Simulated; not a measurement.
For HfB₂ (model structure, started from the MoSi2 type, I4/mmm, No. 139, 3 atoms in the cell), PBE (PAW) gives:

```
Quantity                   Result
-------------------  ------------
lattice parameter a       3.425 Å
c axis length             6.271 Å
cohesive energy      6.23 eV/atom
```

Question: What does r²SCAN (PAW) give for the same quantities?

Answer: 
- lattice constant a: 3.434 Å (goes up by 0.3 %)
- lattice parameter c: 6.247 Å (drops by 0.4 %)
- cohesive energy: 6.22 eV/atom (stays essentially unchanged)

Changes are worked out from the printed values.

Unless a cell is named, each level is at its own relaxed cell (PBE 12.26, r²SCAN 12.28 Å³/atom).

Levels without +SOC leave out spin–orbit coupling, which shifts energies and cells of such heavy elements.

The program's density-functional and Hartree–Fock values are scalar-relativistic unless marked +SOC, with PAW data made under PBE.

A model structure was made by putting elements into a prototype or built by hand; it is no filed structure, need not be a known phase, and can be a saddle point held by its symmetry.
